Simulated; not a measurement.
## Si₂N₂O (Cmc2₁, No. 36): band gap by level of theory

No measured value is used here.

| level (code) | value (eV) | cell (Å³/atom) |
|---|---|---|
| LDA | 4.99 | 11.74 |
| PBEsol | 4.94 | 11.97 |
| HSE06 | 6.54 | 11.97 |
| PBE0 | 7.29 | 11.97 |
| G0W0@PBEsol | 7.43 (direct) | 11.81 |
| G0W0@PBEsol+SOC | 7.43 | 11.81 |

Computed values are for a static lattice.  LDA, PBEsol, HSE06, PBE0: the gap is read on the k mesh or supercell of the run alone and can be too large. G0W0@PBEsol+SOC: spin–orbit coupling enters as the shift of the gap found with a semilocal functional. Values are at the level's own relaxed cell; HSE06 at the PBEsol cell; PBE0 at the PBEsol cell; G0W0@PBEsol at the measured cell; G0W0@PBEsol+SOC at the measured cell. K meshes differ between the levels. The program's density-functional and Hartree–Fock values are scalar-relativistic unless marked +SOC, with PAW data made under PBE.

The program is a code for electronic structure.
